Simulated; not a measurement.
**TeO2 (P4₁2₁2, No. 92)**

Computed with r²SCAN (PAW).

Numerical settings: plane-wave cutoff 560 eV, 8×8×6 k mesh (along the axes of the cell as run), Fermi–Dirac smearing 0.01 eV, scalar-relativistic PAW data made under PBE.

Cell: relaxed at this level.

For TeO2 (P4₁2₁2, No. 92), the band gap comes out as 3.43 eV and the smallest direct gap on the k points sampled comes out as 3.50 eV. The direct gap at Γ is 3.88 eV and the lattice parameter a is 4.844 Å. The lattice parameter c is 7.704 Å.

Spin–orbit coupling is not included.

The program is a first-principles code.
